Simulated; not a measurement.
Consider this model of amorphous Hf$_{18}$O$_{36}$C.

```
CELL_PARAMETERS angstrom
      9.02360     0.07828     0.24567
      0.07828     8.70252     0.24624
      0.24567     0.24624     9.10327
ATOMIC_POSITIONS crystal
  Hf 0.64961 0.47240 0.68762
  Hf 0.17949 0.72749 0.01649
  Hf 0.87921 0.79752 0.73219
  Hf 0.06451 0.12137 0.73577
  Hf 0.64467 0.81429 0.10244
  Hf 0.46865 0.77763 0.78506
  Hf 0.43662 0.57084 0.40646
  Hf 0.82391 0.38378 0.31538
  Hf 0.67992 0.09529 0.82805
  Hf 0.56170 0.41594 0.06670
  Hf 0.07756 0.82607 0.42270
  Hf 0.27438 0.42923 0.81452
  Hf 0.43437 0.20866 0.55221
  Hf 0.99595 0.04996 0.11650
  Hf 0.91457 0.47397 0.94873
  Hf 0.16641 0.36701 0.24449
  Hf 0.35766 0.06532 0.99546
  Hf 0.68494 0.88653 0.44138
  O  0.75562 0.97769 0.63769
  O  0.66938 0.47827 0.45890
  O  0.52490 0.55960 0.86448
  O  0.39476 0.52313 0.18847
  O  0.89333 0.05227 0.89369
  O  0.20616 0.15143 0.15005
  O  0.40236 0.29622 0.95101
  O  0.26514 0.67525 0.80309
  O  0.56156 0.75147 0.30564
  O  0.72522 0.33186 0.89348
  O  0.57415 0.72187 0.59590
  O  0.64283 0.29690 0.22939
  O  0.00011 0.21500 0.55049
  O  0.00477 0.05129 0.35820
  O  0.88097 0.75320 0.50040
  O  0.41677 0.45724 0.62552
  O  0.51215 0.03026 0.45010
  O  0.05887 0.35114 0.81625
  O  0.32301 0.33883 0.40097
  O  0.01089 0.52064 0.29969
  O  0.97639 0.71202 0.92870
  O  0.68303 0.82650 0.87333
  O  0.57919 0.04796 0.04050
  O  0.84210 0.56656 0.74191
  O  0.39957 0.81999 0.02375
  O  0.46067 0.01297 0.78203
  O  0.15629 0.98012 0.93639
  O  0.79285 0.92366 0.21360
  O  0.73228 0.57524 0.08703
  O  0.93970 0.28945 0.11699
  O  0.15660 0.49309 0.02594
  O  0.27179 0.20624 0.71065
  O  0.62203 0.24534 0.65734
  O  0.09489 0.83801 0.19408
  O  0.26065 0.69967 0.44931
  O  0.07213 0.90811 0.64211
  C  0.98143 0.20774 0.40311
```

Methods: PBE, scalar-relativistic without spin-orbit coupling; r2SCAN, scalar-relativistic without spin-orbit coupling; HSE06, scalar-relativistic without spin-orbit coupling. Neutral PBE cell, which sets geometry, pressure and energy: sampling: a 2×2×2 Γ-centred mesh; Fermi-Dirac width 0.02 eV; no spin polarisation. Exact exchange is cut at the faces of this 9 Å cell, which leaves hybrid gaps a finite-size error.

The cell was made by melting and quenching with the CHGNet potential and then relaxed with DFT. O atoms were pushed apart under 1.9 Å during the dynamics, to hinder bonds among them. The hot cell started wider than the set density and was brought back towards it in steps. It is the lowest in DFT energy of 2 quenches. It is a model cell: composition and starting density were chosen by hand, and all elements were melted together. No dispersion term was used. Its density started from a set value of 8.91 and ended at 8.84 g/cm³. Cooling (nominally 300 K/ps over its main leg) ran many orders faster than in experiment, which tends to leave more defects and strain. Values belong to this one cell and scatter from quench to quench. Volume and shape were free in the relaxation.

Task: Give the pressure, the energy against reference phases and the spacing of the highest filled and lowest empty levels.

Result: 
```yaml
Pressure on a 2×2×2 Γ-centred mesh: 0.03 GPa
Largest force and stress component on that mesh (the relaxation ran on the zone centre alone): 0.13 eV/Å and 0.1 GPa
Energy relative to HfO2 (P2_1/c) + graphite (lowest mix at this level among the phases computed, not always the ambient ones): 0.270 eV/atom
Level gap on a 2×2×2 Γ-centred mesh (PBE): 1.13 eV
Level gap at the zone centre (PBE): 1.13 eV
Level gap at the zone centre (r2SCAN): 1.34 eV
Level gap at the zone centre (HSE06): 2.03 eV
Distance between the nearest levels spread over more than a fifth of the atoms or a third of the atoms of their main element (six at least) (PBE, zone centre): 3.79 eV
```

Task: At PBE and the zone centre, how localised are the states just below and above the Fermi level (participation number: the atoms over which a state spreads)?

Result: The highest filled state is spread over 6.0 atoms' worth, largest on C55, with weights by element (charge in smoothed Voronoi cells) O 0.36, C 0.35, Hf 0.30. The lowest empty state is spread over 28.7 atoms' worth, largest on Hf14, with weights by element (charge in smoothed Voronoi cells) Hf 0.58, O 0.41, C 0.01.

At PBE the levels at the filled edge of the gap are localised (band-tail or defect states), and the nearest spread-out levels lie 3.8 eV apart at the zone centre.

Bonds are counted up to Hf-Hf 3.34 Å, Hf-O 2.82 Å, Hf-C 2.51 Å, O-O 1.58 Å, O-C 1.70 Å, C-C 1.78 Å. Two cations that share two anions don't count as bonded, nor two that share one unless they lie closer than Hf-Hf 3.25 Å, Hf-C 2.44 Å, C-C 1.63 Å.

Added carriers, by the program with PBE, scalar-relativistic without spin-orbit coupling on the zone centre alone. Charged cells keep the cell fixed and stand in a uniform background, with no image correction, at a width of 0.01 eV; where the count is odd the moment is locked at 1 μB, unless the neutral cell bore moments. Each starts from the undistorted neutral geometry alone. PBE's self-interaction favours spread-out carriers, so it can miss traps that a hybrid finds.

Task: What happens at PBE when the cell takes an extra electron and the atoms relax?

Result: Relaxation lowers the charged cell by 0.41 eV. The largest moves are O50 0.47 Å, Hf13 0.23 Å, Hf17 0.23 Å, O25 0.22 Å. The level that holds the added charge spreads over 11.7 atoms' worth, most on Hf13 (weight 0.23): a partly localised carrier. Bonds formed: Hf17-O50. Made neutral again at that geometry, the cell lies +0.56 eV from the neutral start (a closed shell was imposed there, with levels 0.57 eV apart, so this is an upper bound).

Task: What happens at PBE when the cell takes a hole and the atoms relax?

Result: Relaxation lowers the charged cell by 0.57 eV. The largest moves are C55 0.28 Å, Hf16 0.21 Å, O31 0.18 Å, O38 0.10 Å. The level that was emptied spreads over 7.9 atoms' worth, most on C55 (weight 0.30): a partly localised carrier. No bond crosses its cut-off with a change of over 0.15 Å (metal-metal contacts aside). Made neutral again at that geometry, the cell lies +0.48 eV from the neutral start (a closed shell was imposed there, with levels 0.22 eV apart, so this is an upper bound).
